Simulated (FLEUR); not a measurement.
FLEUR run on AlN (P6_3mc, 4 atoms in the cell): self-consistent single point.

Computed with LDA (Perdew-Zunger), all-electron FLAPW (FLEUR), scalar-relativistic valence.

```
AlN
1.0
    3.09324     0.00000     0.00000
   -1.54662     2.67882     0.00000
    0.00000     0.00000     4.96027
Al N
2 2
Direct
  0.66667   0.33333   0.49929
  0.33333   0.66667   0.99929
  0.66667   0.33333   0.88071
  0.33333   0.66667   0.38071
```

Reference input (self-consistent single point, DFT, PBE, all-electron FLAPW (FLEUR), scalar-relativistic valence): Kmax = 4.6 1/bohr; GmaxXC = 16.1 1/bohr; xcFunctional = pbe; jspins = 1; l_soc = F; mode = hist; fermiSmearingEnergy = 0.00073499 Htr; mesh (inpgen div1-3) = 6 6 4; inpgen gamma flag = true; Gmax = 16.1 1/bohr; numbands = 0; maxIterBroyd = 15. This run's input differs from it in these lines:

```diff
@@ -16,2 +16,3 @@
 &comp jspins=1 /
+&exco xctyp='pz' /
 &kpt div1=6 div2=6 div3=4 gamma=t /
@@ -28,3 +29,3 @@
       <coreElectrons ctail="T" frcor="F" kcrel="0" coretail_lmax="0"/>
-      <xcFunctional name="pbe" relativisticCorrections="F"/>
+      <xcFunctional name="pz" relativisticCorrections="F"/>
       <magnetism jspins="1"/>
```

Output (repeated stretches shortened):

```
 Iteration:     1   Distance:      27.97165704 me/bohr^3
 Iteration:     2   Distance:      24.26320838 me/bohr^3
 Iteration:     3   Distance:       8.51461925 me/bohr^3
 Iteration:     4   Distance:       4.98778492 me/bohr^3
 Iteration:     5   Distance:       0.72749546 me/bohr^3
   [... 6 lines left out ...]
 Iteration:    12   Distance:       0.00005442 me/bohr^3
 Iteration:    13   Distance:       0.00001277 me/bohr^3
 Iteration:    14   Distance:       0.00001240 me/bohr^3
 Iteration:    15   Distance:       0.00000063 me/bohr^3
 Reset of history
 Run finished successfully
 Stop message:
   Structural relaxation: new displacements generated

[file out, last iteration]
             iter=     16
[...]
          total density-effective poten   -9.0218463719E+02
          total charge density-energy d   -4.8617370411E+01
 Updated energy parameters for spin:           1
[...]
 fermi energy and band-weighting factors:

[...]
FERMIE:
          first approx. to ef    (T=0)  :   0.247028 htr   (energy of the highest occ. eigenvalue)
          number of occ. states  (T=0)  :        168
          first approx. to seigv (T=0)  :   0.872953 htr
          sum of weights of occ. states :   8.000000
          sum of semicore charge        :   0.000000 e
FERHIS:  Fermi-Energy by histogram:
          bandgap                     :   0.161035 htr
   [... lines left out ...]
          charge neutrality (T=0)     :   0.000000    (zero if the highest occ. eigenvalue is "entirely" occupied)
 Direct bandgap for spin            1 :   0.16103472954418316       Htr
 ---->    free energy=                      -592.8334369622 htr
   [... lines left out ...]
      extrapolation for T->0
 ---->    total electron energy=            -592.8334369622 htr
 ***** TOTAL FORCES ON ATOMS *****
 TOTAL FORCE FOR ATOM TYPE=  1  X= -2.923   Y=  1.687   Z=  4.680
                       FX_TOT= 0.000000 FY_TOT= 0.000000 FZ_TOT=-0.000241
 TOTAL FORCE FOR ATOM TYPE=  2  X= -2.923   Y=  1.687   Z= -1.118
                       FX_TOT= 0.000000 FY_TOT= 0.000000 FZ_TOT= 0.000170
```

The run converged in 15 iterations. FLEUR gives forces in its relaxation mode, with a further iteration, so its stop message speaks of a relaxation. Against the reference run the largest force goes from 0.019 to 0.012 eV/Å and the gap on the mesh goes from 4.366 to 4.382 eV.

The starting cell comes from a database of computed structures (which also holds hypothetical and non-ambient phases and stackings), without a prior relaxation at this level. Its lattice was rescaled by a random factor within 2.5 % of one. Values depend on the basis (sphere radii, cutoffs, local orbitals), which need not be converged.

Cost on one core of a shared machine: roughly 2 min.
